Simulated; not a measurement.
# Pd, response to strain

The reference is Pd in the fcc (Cu type) structure (space group Fm-3m, No. 225; a = 3.878 Å; relaxed with 0.1 eV smearing). Axes: x, y, z lie along the cube axes.

Strains are applied to the cell and any free atomic positions relax; under biaxial strain the out-of-plane vector relaxes too.

Computed with Kohn–Sham DFT with the PBEsol functional, run with PAW and 420 eV plane waves, no spin-orbit coupling.

Notes on the quantities. energy relative to the base: free energy F; pressure: mean of the normal stresses, compression positive.

```csv
variant,ratio −ε⊥/ε∥,energy relative to the base,pressure
base,–,0 meV/atom,0.0 GPa
"biaxial strain −2.50 %, plane normal [111], relaxed out of plane",0.94,+21 meV/atom,6.6 GPa
"biaxial strain −2.08 %, plane normal [111], relaxed out of plane",0.93,+14 meV/atom,5.3 GPa
"biaxial strain −1.67 %, plane normal [111], relaxed out of plane",0.93,+9.1 meV/atom,4.1 GPa
"biaxial strain −1.25 %, plane normal [111], relaxed out of plane",0.92,+5.0 meV/atom,3.0 GPa
"biaxial strain −0.83 %, plane normal [111], relaxed out of plane",0.92,+2.2 meV/atom,1.9 GPa
"biaxial strain −0.42 %, plane normal [111], relaxed out of plane",–,+0.5 meV/atom,1.0 GPa
"biaxial strain +0.42 %, plane normal [111], relaxed out of plane",–,+0.5 meV/atom,-0.9 GPa
"biaxial strain +1.25 %, plane normal [111], relaxed out of plane",0.89,+4.5 meV/atom,-2.5 GPa
"biaxial strain +2.50 %, plane normal [111], relaxed out of plane",0.88,+17 meV/atom,-4.7 GPa
```

No phonon test of stability was made. All final runs are without spin polarisation. Pd lies near a magnetic instability that expansion can trigger; it was not tested.
